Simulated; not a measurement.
Consider MgB2 (space group P6/mmm, No. 191; relaxed with 0.1 eV smearing).

```
MgB2
1.0
    3.07530     0.00000     0.00000
   -1.53765     2.66329     0.00000
    0.00000     0.00000     3.52482
Mg B
1 2
Cartesian
  0.00000   0.00000   0.00000
  1.53765   0.88776   1.76241
  0.00000   1.77553   1.76241
```

Cartesian axes are those of the cell as printed.

All numbers come from PBE, scalar-relativistic without spin-orbit coupling.

Base values:

| Property | Value |
|---|---|
| Pressure | 0.0 GPa |
| Shortest interatomic distance | 1.776 Å |

Perturbation: compressive biaxial strain of 3.00 % in the plane normal to [001], as in epitaxy on a mismatched substrate; the out-of-plane cell vector and the atoms relax.

Question: What happens to the pressure?

Answer: The pressure (mean of the normal stresses, compression positive) goes from zero to 10.9 GPa.

Question: Predict the new ratio −ε⊥/ε∥.

Answer: The ratio −ε⊥/ε∥ amounts to 0.22.

No phonon test of stability was made. All final runs are without spin polarisation.
